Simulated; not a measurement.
System: Cu-vacancy pair (Cu on one host Ta site, one Ta site vacant) in epsilon TaN (neutral cell). Computed with PBE, PAW (plane waves to 420 eV).

72-site cell at the relaxed PBE lattice, a 2×2×2 k-point mesh shifted by half a step along c, smearing 0.10 eV, spin-restricted, no finite-size correction. No zero-point or tunnelling terms. Spin-orbit coupling is left out. Forms of the defect that were not tried may lie lower.

Barriers: single points on a 3×3×3 k-point mesh shifted by half a step along c at the bands' geometries.

The step: Cu and the vacancy change places (Cu-vacancy distance between ideal sites 2.92 Å throughout). Atoms about the jump, Cartesian Å from the middle of the jump, before and after:

| atom | x0 | y0 | z0 | x1 | y1 | z1 |
|---|---|---|---|---|---|---|
| Cu1 | 0.00 | 0.00 | -1.72 | 0.00 | 0.00 | 1.72 |
| N2 | -1.06 | -1.83 | 1.43 | -1.03 | -1.78 | 1.42 |
| N3 | -1.03 | -1.78 | -1.42 | -1.06 | -1.83 | -1.43 |
| N4 | -1.06 | 1.83 | 1.43 | -1.03 | 1.78 | 1.42 |
| N5 | 2.11 | 0.00 | 1.43 | 2.05 | 0.00 | 1.42 |
| N6 | -1.03 | 1.78 | -1.42 | -1.06 | 1.83 | -1.43 |
| N7 | 2.05 | 0.00 | -1.42 | 2.11 | 0.00 | -1.43 |
| Ta8 | -2.59 | -1.55 | 0.01 | -2.59 | -1.55 | -0.01 |
| Ta9 | -0.05 | -3.02 | 0.01 | -0.05 | -3.02 | -0.01 |
| Ta10 | -2.59 | 1.55 | 0.01 | -2.59 | 1.55 | -0.01 |
| Ta11 | 2.64 | -1.47 | 0.01 | 2.64 | -1.47 | -0.01 |
| Ta12 | -0.05 | 3.02 | 0.01 | -0.05 | 3.02 | -0.01 |
| Ta13 | 2.64 | 1.47 | 0.01 | 2.64 | 1.47 | -0.01 |
| N14 | -3.14 | 0.00 | 1.45 | -3.14 | 0.00 | 1.45 |
| N15 | -3.14 | 0.00 | -1.45 | -3.14 | 0.00 | -1.45 |
| N16 | 1.57 | -2.72 | 1.45 | 1.57 | -2.72 | 1.45 |
| N17 | 1.57 | -2.72 | -1.45 | 1.57 | -2.72 | -1.45 |
| N18 | 1.57 | 2.72 | 1.45 | 1.57 | 2.72 | 1.45 |
| N19 | 1.57 | 2.72 | -1.45 | 1.57 | 2.72 | -1.45 |

### Question
Predict the transition state.

### Answer

```tsv
atom	x	y	z
Cu1	0.00	0.01	0.00
N2	-1.02	-1.78	1.42
N3	-1.02	-1.78	-1.42
N4	-1.02	1.79	1.42
N5	2.06	0.01	1.42
N6	-1.02	1.79	-1.43
N7	2.06	0.01	-1.43
Ta8	-2.59	-1.53	0.00
Ta9	-0.03	-3.01	0.00
Ta10	-2.59	1.55	0.00
Ta11	2.63	-1.47	0.00
Ta12	-0.03	3.02	0.00
Ta13	2.63	1.48	0.00
N14	-3.15	0.01	1.45
N15	-3.15	0.01	-1.46
N16	1.58	-2.72	1.45
N17	1.58	-2.72	-1.46
N18	1.58	2.74	1.45
N19	1.58	2.74	-1.46
```
It lies 0.88 eV above the start and 0.88 eV above the end. The saddle point's order was not checked, and it lies on a symmetry element of the cell, where a band can be held.
